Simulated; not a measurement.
Response to strain in Al2Cu

The parent structure is Al2Cu (space group I4/mcm, No. 140; a = 6.059 Å, c = 4.874 Å). Axes: x, y, z lie along a, b, c of the conventional cell.

Strains are applied to the cell and any free atomic positions relax; under biaxial strain the out-of-plane vector relaxes too.

Levels (PAW, earlier PAW set): PBE (420 eV, without spin-orbit coupling); r2SCAN (500 eV, scalar-relativistic without spin-orbit coupling); PBE+SOC (420 eV, noncollinear with spin-orbit coupling).

Pressures by level, all at the geometries relaxed with PBE:

```csv
case,PBE,r2SCAN,PBE+SOC
base,0.0 GPa,-3.7 GPa,0.0 GPa
"biaxial strain −3.64 %, plane normal [001], relaxed out of plane",4.7 GPa,1.0 GPa,4.7 GPa
"biaxial strain +0.91 %, plane normal [001], relaxed out of plane",-1.1 GPa,-4.7 GPa,-1.1 GPa
uniaxial strain ε_xx = −0.81 %,0.8 GPa,-2.9 GPa,0.8 GPa
```

A biaxial case was relaxed in a doubled cell and then solved in the primitive one. Single points use the geometry relaxed with PBE. Their cutoffs differ, which shifts pressures a little. The spin-orbit shifts are approximate. Without a gap, meshes like the base's 12×12×12 leave anisotropic stresses uncertain by several tenths of a GPa, and small strain energies with them. Stability against distortions was not tested. The runs without spin-orbit coupling are not spin-polarised.
